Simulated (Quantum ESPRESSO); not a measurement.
**Relaxation of the atoms of Sb2Ru (Pnnm, 6 atoms in the cell) at several settings**

```xyz
6
Lattice="5.9769 0.0000 0.0000 0.0000 6.7176 0.0000 0.0000 0.0000 3.2142" Properties=species:S:1:pos:R:3 pbc="T T T"
Sb     1.0909     2.4077     0.0000
Sb     4.8860     4.3099     0.0000
Sb     4.0793     0.9511     1.6071
Sb     1.8975     5.7665     1.6071
Ru     0.0000     0.0000     0.0000
Ru     2.9884     3.3588     1.6071
```

Base: PBEsol, GBRV 1.5 ultrasoft (PBESOL) pseudopotentials (Quantum ESPRESSO). Its settings: ecutwfc = 40 Ry; ecutrho = 320 Ry; occupations = smearing; smearing = marzari-vanderbilt; degauss = 0.0073499 Ry; potentials = {Sb: sb_pbesol_v1.4.uspp.F.UPF, Ru: ru_pbesol_v1.2.uspp.F.UPF}; K_POINTS = automatic 3 3 6 0 0 0; conv_thr = 1e-09 Ry. Starting volume 21.51 Å³ per atom.

Each line gives the change from the base single point and the result:

- atoms moved at random; calculation: scf → relax; tprnfor: true → default; tstress: true → default; conv_thr: 1e-09 Ry → 7.3e-05 Ry; forc_conv_thr: default → 0.0012 Ry/bohr: largest force (vector length) 0.020 eV/Å; relaxation steps 8; free energy against the base single point -0.2 meV/atom.
- calculation: scf → relax; tprnfor: true → default; tstress: true → default: largest force (vector length) 0.009 eV/Å; relaxation steps 3; free energy against the base single point -0.3 meV/atom.
- atoms moved at random; calculation: scf → relax; tprnfor: true → default; tstress: true → default; forc_conv_thr: default → 0.0012 Ry/bohr: largest force (vector length) 0.031 eV/Å; relaxation steps 7; free energy against the base single point -0.2 meV/atom.

The starting cell comes from a database of computed structures (which also holds hypothetical and non-ambient phases and stackings), without a prior relaxation at this level. Spin polarisation is off.
